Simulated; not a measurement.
The starting structures come from a database of crystals and need not be the phases stable at ambient conditions.

 Where the default PAW files enter, the runs use the earlier of the program's two default sets.

By PBEsol, the system below comes out a metal.

Here is the system:

```
NbN
1.0
    2.99075     0.00000     0.00000
    0.00000    11.46140     0.00000
    1.49538     0.00000     2.59007
Nb N
4 4
Cartesian
  2.99075   1.40803   1.72671
  1.49537  10.05337   0.86335
  1.49537   7.13873   0.86335
  2.99075   4.32267   1.72671
  0.00000   0.00000   0.00000
  0.00000   5.73070   0.00000
  2.99075   8.59605   1.72671
  1.49537   2.86535   0.86335
```

Space group of this cell: P6_3/mmc. The cell is taken as given; by PBEsol its mean pressure is -14.0 GPa.

Calculation: PBEsol (plane waves, PAW).

The current runs along the normal of the first two printed vectors; no spin-orbit coupling. Scaled by the factor s: both lengths across the current (ions clamped). The meshes follow the cell: 22×6×22 and 32×10 across at s = 0.98, 22×6×22 and 32×8 across at s = 1.00, 22×6×22 and 30×8 across at s = 1.02.

```json
[
 {"s": "0.98", "mean pressure (GPa)": "-1.7", "ballistic conductance per area (both spins) (× 10¹⁵ S/m²)": "0.76"},
 {"s": "1.00", "mean pressure (GPa)": "-14.0", "ballistic conductance per area (both spins) (× 10¹⁵ S/m²)": "0.65"},
 {"s": "1.02", "mean pressure (GPa)": "-23.8", "ballistic conductance per area (both spins) (× 10¹⁵ S/m²)": "?"}
]
```

Take the slope of the ballistic conductance per area (both spins) against ln s from the two given rows, extrapolate to s = 1.02, and say what the run there gives.

Slope = (0.76 − 0.65) / ln 0.98 = -5.44 × 10¹⁵ S/m². The line gives 0.65 + (-5.44) × ln 1.02 = 0.54 × 10¹⁵ S/m². The run gives 0.57 × 10¹⁵ S/m², close to the line. The small difference left is not to be read as curvature, given the rounding and the change of the mesh across the current from row to row.
